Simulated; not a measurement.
# Response to strain in ZnS

Start from ZnS in the zinc blende structure (space group F-43m, No. 216; a = 5.443 Å). Axes: x, y, z lie along the cube axes.

Strains are applied to the cell and any free atomic positions relax; under biaxial strain the out-of-plane vector relaxes too.

All numbers come from plane-wave PAW DFT at the PBE level (unnamed code 420 eV), without spin-orbit coupling.

Notes on the quantities. in-plane stress: mean in-plane stress (compression positive).

| variant | in-plane stress | band gap | out-of-plane strain |
|---|---|---|---|
| base | – | 2.02 eV | – |
| biaxial strain −2.50 %, plane normal [001], relaxed out of plane | +2.4 GPa | 2.03 eV | +2.84 % |
| biaxial strain −1.50 %, plane normal [001], relaxed out of plane | +1.4 GPa | 2.03 eV | +1.71 % |
| biaxial strain −1.00 %, plane normal [001], relaxed out of plane | +0.9 GPa | 2.03 eV | +1.15 % |
| biaxial strain −0.50 %, plane normal [001], relaxed out of plane | +0.5 GPa | 2.02 eV | (withheld) |
| biaxial strain +0.50 %, plane normal [001], relaxed out of plane | -0.4 GPa | 1.97 eV | -0.57 % |
| biaxial strain +1.00 %, plane normal [001], relaxed out of plane | -0.9 GPa | (withheld) | -1.15 % |
| biaxial strain +1.50 %, plane normal [001], relaxed out of plane | -1.3 GPa | 1.89 eV | -1.74 % |
| biaxial strain +2.00 %, plane normal [001], relaxed out of plane | -1.7 GPa | 1.85 eV | -2.34 % |
| biaxial strain +2.50 %, plane normal [001], relaxed out of plane | -2.1 GPa | 1.81 eV | -2.92 % |

**Question.** Complete the table.

**Answer.** 
- biaxial strain −0.50 %, plane normal [001], relaxed out of plane, out-of-plane strain: +0.58 %
- biaxial strain +1.00 %, plane normal [001], relaxed out of plane, band gap: 1.93 eV

Stability against distortions was not tested.
